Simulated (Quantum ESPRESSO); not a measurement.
**Zone-centre phonon calculation of Y₅Mg (P-62m, 6 atoms in the cell) at several settings**

```xyz
6
Lattice="6.2064 0.0000 0.0000 -3.1032 5.3749 0.0000 0.0000 0.0000 5.5975" Properties=species:S:1:pos:R:3 pbc="T T T"
Y      4.1982     0.0000     2.7987
Y      1.0041     1.7391     2.7987
Y     -2.0991     3.6358     2.7987
Y      3.1032     1.7916     0.0000
Y      0.0000     3.5832     0.0000
Mg     0.0000     0.0000     0.0000
```

Base: Quantum ESPRESSO 7.5 with PBEsol, GBRV 1.5 ultrasoft (PBESOL) pseudopotentials. Its settings: ecutwfc = 40 Ry; ecutrho = 320 Ry; occupations = smearing; smearing = marzari-vanderbilt; degauss = 0.0036749 Ry; potentials = {Y: y_pbesol_v1.4.uspp.F.UPF, Mg: mg_pbesol_v1.4.uspp.F.UPF}; K_POINTS = automatic 4 4 3 0 0 0; conv_thr = 1e-10 Ry. Starting volume 31.12 Å³ per atom.

Each line gives the change from the base single point and the result:

- ecutwfc: 40 Ry → 28 Ry; ecutrho: 320 Ry → 224 Ry; pseudopotentials: {Y: y_pbesol_v1.4.uspp.F.UPF, Mg: mg_pbesol_v1.4.uspp.F.UPF} → {Y: y_lda_v1.4.uspp.F.UPF, Mg: mg_lda_v1.4.uspp.F.UPF}; ph.x.tr2_ph: default → 1e-14; ph.x.fildyn: default → dyn.G; dynmat.x.fildyn: default → dyn.G; dynmat.x.asr: default → crystal [DFT, LDA (PZ), plane waves, GBRV 1.5 ultrasoft (LDA) pseudopotentials]: pressure -5.91 GPa; largest force (vector length) 0.059 eV/Å; zone-centre frequencies (cm⁻¹; negative means imaginary) -21, -21, 0, 0, 0, 25, 62, 85, 85, 102, 103, 103, 110, 110, 135, 136, 136, 172.
- pseudopotentials: {Y: y_pbesol_v1.4.uspp.F.UPF, Mg: mg_pbesol_v1.4.uspp.F.UPF} → {Y: y_lda_v1.4.uspp.F.UPF, Mg: mg_lda_v1.4.uspp.F.UPF}; K_POINTS: automatic 4 4 3 0 0 0 → automatic 2 2 2 0 0 0; ph.x.tr2_ph: default → 1e-14; ph.x.fildyn: default → dyn.G; dynmat.x.fildyn: default → dyn.G; dynmat.x.asr: default → crystal [DFT, LDA (PZ), plane waves, GBRV 1.5 ultrasoft (LDA) pseudopotentials]: pressure -3.26 GPa; largest force (vector length) 0.044 eV/Å; zone-centre frequencies (cm⁻¹; negative means imaginary) -102, -102, -49, -49, -6, 0, 0, 0, 82, 82, 83, 93, 93, 106, 143, 143, 155, 169.

The starting cell comes from a database of computed structures (which also holds hypothetical and non-ambient phases and stackings), without a prior relaxation at this level. For a metal both k-meshes are coarse, 2×2×2 most of all. The lowest mode moves from -21 to -102 cm⁻¹ between the two runs, which also differ in cutoff, so neither the frequencies nor the pressures are converged, and the imaginary modes are no proof that the crystal is unstable.

The frequencies belong to this unrelaxed cell.
